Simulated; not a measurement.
Base system: HfS2 in the CdI2 type structure (space group P-3m1, No. 164; a = 3.606 Å, c = 5.768 Å; layered, stacked along the Cartesian z axis).

The other end (x = 1) is TiS2 in the CdI2 type structure (space group P-3m1, No. 164; layered, stacked along the Cartesian z axis): 18.00 Å³/atom, gap zero.

Calculations: PBE-D3(BJ), scalar-relativistic without spin-orbit coupling.

Base values:

```
Property                        Result
-----------------------------  -------
Shortest interatomic distance  2.541 Å
```

Perturbation: a fraction x = 0.5 of the Hf sites is given to Ti, ordered in a cell of 6 atoms (starting symmetry P-3m1) and fully relaxed.

Starting cell:

```
CELL_PARAMETERS angstrom
     -1.75080    -3.03248     0.00000
     -1.75080     3.03248     0.00000
      0.00000     0.00000   -11.20224
ATOMIC_POSITIONS crystal
  Hf 0.00000 0.00000 0.00000
  Ti 0.00000 0.00000 0.50000
  S  0.66667 0.33333 0.87374
  S  0.66667 0.33333 0.37374
  S  0.33333 0.66667 0.62626
  S  0.33333 0.66667 0.12626
```

Problem. How does this affect the shortest interatomic distance?

Solution. The shortest interatomic distance shrinks by 0.101 Å, from 2.541 Å to 2.440 Å.

Problem. How does this affect the mixing energy?

Solution. The mixing energy amounts to +0.03 eV/atom (to 0.01 eV only: unlike meshes or grids).

Problem. Predict the new valence-band top at Γ.

Solution. The valence-band top at Γ (three highest levels, from the VBM) comes out as 0.00, -0.15, -0.15 eV.

Problem. Estimate the effect on the gap character.

Solution. The gap character (in this cell's own zone, which can be folded) amounts to indirect, Γ → M.

These are small ordered cells, not random alloys; other orderings at the same x differ. Spin-orbit coupling, missing from the scalar runs, can matter with Hf. No phonon test of stability was made. All final runs are without spin polarisation. A zero or small gap of HfTiS4 and TiS2 can be the functional's error rather than a property of the material.
